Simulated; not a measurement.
GeSe, point defects

The reference is a 16-atom supercell of GeSe in the GeS type structure (space group Pnma, No. 62; a = 10.9614 Å, b = 3.8757 Å, c = 4.4321 Å; layered, stacked along the Cartesian x axis) at its relaxed geometry.

One neutral defect a cell, atoms relaxed at fixed cell.

All numbers come from Kohn–Sham DFT with the PBE-D3(BJ) functional, run with PAW and 420 eV plane waves, no SOC.

```csv
case,pressure,largest displacement of a host atom from its site in the perfect cell
perfect supercell,0.0 GPa,–
Zn on a Ge site,0.3 GPa,?
Cd on a Ge site,?,0.22 Å
"S on a Se site, symmetric start",-0.7 GPa,0.10 Å
```

**Question.** What belongs in the blanks?

**Answer.** 
- Zn on a Ge site, largest displacement of a host atom from its site in the perfect cell: 0.15 Å
- Cd on a Ge site, pressure: 0.5 GPa

The cell is small, so the values are those of an ordered compound at a high defect concentration; dilute-limit values will differ. Defects with a symmetric start kept the site's symmetry and may sit on a saddle; the others started slightly shaken. Starting moments died away, wholly or in part, for Zn on a Ge site, Cd on a Ge site and S on a Se site, as expected for closed-shell substituents of the same valence in a non-magnetic semiconductor. The program warned that a D3 coordination switch lies within reach, so dispersion energies are less smooth here.
